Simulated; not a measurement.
Unnamed-code run on LuNiGe2 (Cmcm, 8 atoms in the cell): self-consistent single point.

Computed with PBEsol, PAW files made with PBE (plane waves; the unnamed code).

```xyz
8
Lattice="1.9602 -8.3596 0.0000 1.9602 8.3596 0.0000 0.0000 0.0000 4.0264" Properties=species:S:1:pos:R:3 pbc="T T T"
Lu     1.9602    -6.5546     1.0066
Lu     1.9602     6.5546     3.0198
Ni     1.9602    -2.9285     1.0066
Ni     1.9602     2.9285     3.0198
Ge     1.9602    -0.6922     1.0066
Ge     1.9602     0.6922     3.0198
Ge     1.9602     4.1489     1.0066
Ge     1.9602    -4.1489     3.0198
```

Reference input (self-consistent single point, DFT, LDA (PW92), plane waves, PAW files made with PBE): kpoints.mp_grid.grid = 7 7 7; hamiltonian.xc = lda; hamiltonian.pseudopotentials = {kind: paw} (the program's default PAW files); scf.occupations.method = cold; scf.occupations.width = 0.05 eV. This run's input differs from it in these lines:

Unnamed-code input:
```diff
@@ -18,3 +18,3 @@
 hamiltonian:
-  xc: lda
+  xc: pbesol
   pseudopotentials: { paw: { folder: ./paw }, kind: paw }
```

The program printed (abridged):

```
SCF iter   1: F=—  HF=-57856.714332 eV  |F-HF|=—  |Δ(HF+E_count)|=         —  Δρ=6.56e-2  dr2=1.23e1  ethr=3.10e-3  ⟨swp⟩=5.3  Hψ=23791  notcnv=0  defer=40
all-band conjugate gradients solve this SCF's bands
preconditioner: auto → Kerker (q_TF=auto, 2.762 Å⁻¹)
SCF iter   2: F=—  HF=-57854.818575 eV  |F-HF|=—  |Δ(HF+E_count)|=    1.90e0  S|Δr|=    0.00e0  Δρ=3.49e-2  dr2=4.84e0  ethr=3.10e-3  ⟨swp⟩=3.1  Hψ=10188  notcnv=0  defer=540
   [... lines left out ...]
SCF iter  13: F=—  HF=-57853.543231 eV  |F-HF|=—  |Δ(HF+E_count)|=   1.17e-6  S|Δr|=    0.00e0  Δρ=1.70e-5  dr2=5.80e-7  ethr=8.85e-10  ⟨swp⟩=3.0  Hψ=12636  notcnv=0  defer=541
SCF iter  14: F=—  HF=-57853.543230 eV  |F-HF|=—  |Δ(HF+E_count)|=   4.98e-7  S|Δr|=    0.00e0  Δρ=1.06e-5  dr2=2.34e-7  ethr=4.09e-10  ⟨swp⟩=3.0  Hψ=10065  notcnv=0  defer=541
SCF iter  15: F=-57853.543230 eV  HF=-57853.543230 eV  |F-HF|=3.10e-8  |Δ(HF+E_count)|=   5.02e-8  S|Δr|=    0.00e0  Δρ=3.78e-6  dr2=3.12e-8  ethr=7.04e-11  ⟨swp⟩=15.4  Hψ=40681  notcnv=0
SCF 1 converged in 15 iterations: F = -57853.543230 eV  dr2 = 3.12e-8
Stability not checked (fill_not_monotonic)
Free energy (F): -57853.543230 eV
Internal energy: -57853.543542 eV  (E = F + TS)
E sigma→0 (E₀):  -57853.543334 eV
Entropy (-TS):   0.000312 eV (0.039 meV/atom)
Fermi energy:    15.708374 eV
--- Forces (eV/Å), atoms counted from 1 ---
  atom   1  Lu    -0.00000000    -0.07311019    -0.00000000
  atom   2  Lu     0.00000000     0.07311019     0.00000000
  atom   3  Ni    -0.00000000    -0.01281731     0.00000000
  atom   4  Ni     0.00000000     0.01281731     0.00000000
   [... lines left out ...]
  atom   8  Ge     0.00000000     0.00447038     0.00000000
--- Stress (GPa, compression-positive) ---
        1.314068       0.000000      -0.000000
        0.000000       1.658199       0.000000
       -0.000000       0.000000       1.115615
  P = ⅓ Tr σ = 1.3626 GPa (13.626 kbar)
  The stress holds the Pulay correction. Without it, at fixed plane waves, as pw.x and ABINIT print it: P = 1.2892 GPa
```

The run converged in 15 iterations. Against the reference run the pressure goes from -2.59 to 1.36 GPa and the largest force goes from 0.043 to 0.091 eV/Å.

The starting cell comes from a database of computed structures (which also holds hypothetical and non-ambient phases and stackings), without a prior relaxation at this level. Spin polarisation is off. The unnamed code's pressure includes its estimate of the finite-basis (Pulay) stress.

Cost on one core of a shared machine: roughly 50 s.
